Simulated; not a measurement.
Consider BN in the h-BN type structure (space group P6_3/mmc, No. 194; a = 2.506 Å, c = 6.614 Å; layered, stacked along the Cartesian z axis). Axes: x lies along a and z along c of the hexagonal cell.

Structures relaxed with the program, PBE-D3(BJ), PAW, cutoff 420 eV, spin-orbit coupling left out.

Base:

Simulated powder pattern, Co Kα, λ = 1.79026 Å (kinematic, ideal powder, no thermal factors, no anomalous dispersion; the 10 strongest lines at most, above 2 %, up to 2θ = 90°):

| 2θ (°) | I/Imax (%) | hkl |
|---|---|---|
| 31.41 | 100 | (002) |
| 48.71 | 16 | (100) |
| 51.45 | 5.2 | (101) |
| 59.11 | 15 | (102) |
| 65.55 | 6.9 | (004) |
| 85.77 | 4.4 | (104) |

After one change:

Simulated powder pattern, Co Kα, λ = 1.79026 Å (kinematic, ideal powder, no thermal factors, no anomalous dispersion; the 10 strongest lines at most, above 2 %, up to 2θ = 90°):

| 2θ (°) | I/Imax (%) |
|---|---|
| 31.41 | 100 |
| 47.42 | 4.8 |
| 48.78 | 5.2 |
| 50.11 | 5.7 |
| 50.21 | 3.0 |
| 57.99 | 4.5 |
| 59.17 | 4.9 |
| 60.35 | 5.6 |
| 65.55 | 6.9 |
| 88.28 | 2.7 |

**Question.** Which change produced these results?
A. uniaxial strain ε_yy = −1.39 %
B. biaxial strain +1.16 %, plane normal [001], relaxed out of plane
C. biaxial strain +1.13 %, plane normal [001], relaxed out of plane
D. tensor shear ε_xy = +3.00 %

**Answer.** D, tensor shear ε_xy = +3.00 %. Its volume per atom is 8.99 Å³ against 9.00 Å³, and its space group is P2_1/m (No. 11).

Stability against distortions was not tested.
